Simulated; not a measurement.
We consider white tin (β-Sn), described by PBE (PAW).

Run with plane-wave cutoff 520 eV, 20×20×20 k mesh, Fermi–Dirac smearing 0.05 eV, scalar-relativistic PAW data made under PBE.

Shape and atoms are relaxed at each volume.

Pressure at four volumes; x = ln(V/28.407 Å³). One pressure is withheld.

```
V (Å³/atom)        x  P (GPa)
-----------  -------  -------
27.271       -0.0408        ?
27.839       -0.0202     1.01
28.407        0.0000     0.00
29.544        0.0392    -1.70
```

Q: Pass a parabola P(x) through the three rows shown, estimate the bulk modulus and its pressure derivative near zero pressure, and predict the withheld pressure.

A: Slopes between the rows: (0.00 − (1.01))/(0.0000 − (-0.0202)) = -50.00 and (-1.70 − (0.00))/(0.0392 − (0.0000)) = -43.37 GPa. Their difference over the span 0.0594 is c = 6.63/0.0594 = 111.6 GPa, so P(x) = 1.01 + (-50.00)(x − (-0.0202)) + 111.6 (x − (-0.0202))(x − (0.0000)). At the middle row B = −dP/dx = −[-50.00 + 111.6 × 0.0202] = 47.7 GPa, and B′ = dB/dP = 2c/B = 4.7. At x = -0.0408 the parabola gives 2.13 GPa; the run gives 2.15 GPa. The Birch–Murnaghan fit to the energies at all volumes has B0 = 47.6 GPa and B′ = 4.9.

Measured, for comparison: bulk modulus 57.0 GPa (temperature not stated, not corrected to a static lattice; as tabulated in Chen et al. (2023), arXiv:2209.05059). Computed (rounded) less measured: bulk modulus -16 %.

Note: the bulk modulus comes from volumes at which shape and atoms were relaxed.

Spin–orbit coupling is not included.
